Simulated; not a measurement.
**ZnO, response to strain**

Consider ZnO in the wurtzite structure (space group P6_3mc, No. 186).

```
CELL_PARAMETERS angstrom
      3.22996     0.00000     0.00000
     -1.61498     2.79723     0.00000
      0.00000     0.00000     5.21438
ATOMIC_POSITIONS crystal
  Zn 0.33333 0.66667 0.00154
  Zn 0.66667 0.33333 0.50154
  O  0.33333 0.66667 0.38046
  O  0.66667 0.33333 0.88046
```

Cartesian axes are those of the cell as printed.

Strains are applied to the cell and any free atomic positions relax.

Computed with plane-wave PAW DFT at the PBEsol level (unnamed code 420 eV), no spin-orbit coupling.

Candidates:
(a) uniaxial strain ε_zz = −2.40 %
(b) uniaxial strain ε_zz = −1.80 %
(c) uniaxial strain ε_zz = −1.20 %

Notes on the quantities. energy relative to the base: free energy F.

Task: Order them by energy relative to the base, highest first.

Result: (a) uniaxial strain ε_zz = −2.40 % (+4.6 meV/atom), (b) uniaxial strain ε_zz = −1.80 % (+2.6 meV/atom), (c) uniaxial strain ε_zz = −1.20 % (+1.1 meV/atom)

Stability against distortions was not tested.
